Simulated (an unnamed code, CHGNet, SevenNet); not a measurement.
**SiS2 (I-42d, No. 122, 6 atoms in the cell; start mp-7583; a measured phase of this formula has another space group): properties by level of theory**

| level (code) | equilibrium lattice constant a (Å) | lattice parameter c (Å) |
|---|---|---|
| CHGNet-r²SCAN | 5.536 | 8.879 |
| SevenNet-l3i5 | [?] | [?] |
| r²SCAN (unnamed code) | 5.558 | [?] |
| r²SCAN-D4 (unnamed code) | [?] | 8.724 |
| r²SCAN+rVV10 (unnamed code) | [?] | 8.721 |

Task: What belongs in the gaps?

Result: 
- SevenNet-l3i5, equilibrium lattice constant a (Å): 5.678
- SevenNet-l3i5, lattice parameter c (Å): 8.674
- r²SCAN (unnamed code), lattice parameter c (Å): 8.689
- r²SCAN-D4 (unnamed code), equilibrium lattice constant a (Å): 5.470
- r²SCAN+rVV10 (unnamed code), equilibrium lattice constant a (Å): 5.463

Caveats: the relaxation could not lower the start's symmetry, so the cell can be a saddle point above a distorted one (CHGNet-r²SCAN, SevenNet-l3i5, r²SCAN, r²SCAN-D4, r²SCAN+rVV10). The unnamed code's density-functional and Hartree–Fock values are scalar-relativistic unless marked +SOC, with PAW data made under PBE.

Computed values are for the static lattice.

A start named mp-… is a Materials Project structure, which need not be a measured phase.
